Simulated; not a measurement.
Hydrogenated amorphous carbon (C₆₀H₁₆), 76 atoms at 2.07 g/cm³, one PBE-relaxed geometry, zone centre. Methods: PBE-D3(BJ), scalar-relativistic without spin-orbit coupling; r2SCAN, scalar-relativistic without spin-orbit coupling; HSE06-D3(BJ), scalar-relativistic without spin-orbit coupling. Plane waves to 420 eV (r2SCAN 500 eV); exact exchange is cut at the cell's faces.

Preparation: random packing, a CHGNet melt and quench, and a DFT relaxation. The hot cell started wider than the set density and was brought back towards it in steps. It is the lowest in DFT energy of 2 quenches. It is a model cell: composition and starting density were chosen by hand, and all elements were melted together. The geometry includes D3(BJ) dispersion. A short ab initio anneal came between quench and relaxation. Its density started from a set value of 2.26 and ended at 2.07 g/cm³. The simulated quench (nominally 640 K/ps over its main leg) is rapid and tends to freeze in more defects than a deposited or slowly cooled glass has. A cell of this size samples the disorder only roughly. The volume was free in the relaxation, at fixed shape. Stress components on the final sampling reach 1.5 GPa.

The relaxation ran on one k-point at (1/4, 1/4, 1/4). At PBE the gap is 0.66 eV on a 2×2×2 Γ-centred mesh, and the spacing at the zone centre alone 0.81 eV.

**Question.** What zone-centre spacing does r2SCAN give, roughly?

**Answer.** 0.87 eV (+0.06 eV against PBE); its state has local moments that cancel in total, while the PBE run was not spin-polarised, so the shift is not purely the functional's.

**Question.** What zone-centre spacing does HSE06 give, roughly?

**Answer.** 1.62 eV (+0.81 eV against PBE). This run allowed spin polarisation but ended without moments; whether a state with moments lies lower was not tested.

The highest filled and the lowest empty state spread over these numbers of atoms (participation numbers): PBE: 15.9 and 16.4; r2SCAN: 16.1 and 16.3; HSE06: 16.2 and 15.8.
